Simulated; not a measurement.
```yaml
crystal:
  lattice:
    - [4.57489, 0.00000, 0.00000]
    - [-2.28745, 3.96197, 0.00000]
    - [0.00000, 0.00000, 6.60481]
  atoms:
    - { symbol: Si, position: [0.83616, 0.67232, 0.50000] }
    - { symbol: Si, position: [0.16384, 0.83616, 0.83333] }
    - { symbol: Si, position: [0.32768, 0.16384, 0.16667] }
    - { symbol: Si, position: [0.16384, 0.32768, 0.50000] }
    - { symbol: Si, position: [0.83616, 0.16384, 0.83333] }
    - { symbol: Si, position: [0.67232, 0.83616, 0.16667] }
    - { symbol: W, position: [0.00000, 0.50000, 0.16667] }
    - { symbol: W, position: [0.50000, 0.00000, 0.50000] }
    - { symbol: W, position: [0.50000, 0.50000, 0.83333] }
```

Q: The LDA or GGA of the relaxation leaves this crystal with little or no gap. Does r2SCAN open one on the same cell?

A: Yes, about 0.12 eV on the k mesh, so it isn't safe to treat it as a metal; spin-orbit coupling, left out here, can close a gap of this size with elements this heavy.

Spin-orbit coupling is left out.

WSi2 (P6_222) is not the form stable at room temperature and pressure; it is a metastable, high-pressure, high- or low-temperature or hypothetical form.
